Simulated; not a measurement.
**HgSe, response to strain**

Consider HgSe in the zinc blende structure (space group F-43m, No. 216; a = 6.1835 Å). Axes: x, y, z lie along the cube axes.

Strains are applied to the cell and any free atomic positions relax; under biaxial strain the out-of-plane vector relaxes too; under stress the whole cell relaxes.

Computed with plane-wave PAW DFT at the r2SCAN level (unnamed code 500 eV), no spin-orbit coupling.

Candidates:
(a) uniaxial strain ε_zz = +0.62 %
(b) biaxial strain −0.96 %, plane normal [111], relaxed out of plane
(c) uniaxial stress, 3 GPa tension along z

Notes on the quantities. energy relative to the base: free energy F.

Problem. Order them by energy relative to the base, lowest first.

Solution. (a) uniaxial strain ε_zz = +0.62 % (+0.2 meV/atom), (b) biaxial strain −0.96 %, plane normal [111], relaxed out of plane (+1.4 meV/atom), (c) uniaxial stress, 3 GPa tension along z (+26 meV/atom)

The mesh was chosen for an insulator and is coarse for the gapless case. Beyond what the load breaks, stability against distortions was not tested. All final runs are without spin polarisation.
